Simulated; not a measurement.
The reference is MgTe in the wurtzite structure (space group P6_3mc, No. 186).

```yaml
crystal:
  lattice:
    - [4.56087, 0.00000, 0.00000]
    - [-2.28044, 3.94983, 0.00000]
    - [0.00000, 0.00000, 7.41276]
  atoms:
    - { symbol: Mg, position: [0.66667, 0.33333, 0.00099] }
    - { symbol: Mg, position: [0.33333, 0.66667, 0.50099] }
    - { symbol: Te, position: [0.66667, 0.33333, 0.62421] }
    - { symbol: Te, position: [0.33333, 0.66667, 0.12421] }
```

Levels (PAW, earlier PAW set): PBEsol (420 eV, without spin-orbit coupling); HSE06 (420 eV, no spin-orbit coupling); PBEsol+SOC (420 eV, noncollinear with spin-orbit coupling).

One geometry, relaxed with PBEsol, under each level:

The valence-band top lists the three highest levels at Γ (Kramers pairs under SOC), from the VBM.

| level | band gap | lowest conduction level above the VBM at special points | valence-band top at Γ | electron mass | pressure |
|---|---|---|---|---|---|
| PBEsol | 2.39 eV | Γ 2.39 eV; M 3.08 eV; L 3.15 eV | 0.00, -0.02, -0.02 eV | 0.15 mₑ along c, 0.17 mₑ across (at Γ) | -0.01 GPa |
| HSE06 | 3.37 eV | Γ 3.37 eV; M 3.93 eV; L 4.02 eV | – | – | – |
| PBEsol+SOC | … | … | … | 0.15 mₑ along c, 0.17 mₑ across (at Γ) | 0.02 GPa |

Task: Give the withheld PBEsol+SOC results.

Result: 
- PBEsol+SOC, band gap: 2.13 eV
- PBEsol+SOC, lowest conduction level above the VBM at special points: Γ 2.13 eV; M 2.81 eV; L 2.88 eV; A 3.14 eV
- PBEsol+SOC, valence-band top at Γ: 0.00, -0.01, -0.53 eV

Single points use the geometry relaxed with PBEsol. The spin-orbit shifts are approximate. With Te present, leaving out spin-orbit coupling can change the band edges. The third level at Γ under SOC comes from the next valence doublet down, not from the split-off band, which lies deeper, so its depth is not the spin-orbit splitting of the valence-band top. Masses are band curvatures over ±0.01 Å⁻¹ around the edge. Whether these cells are dynamically stable was not tested.
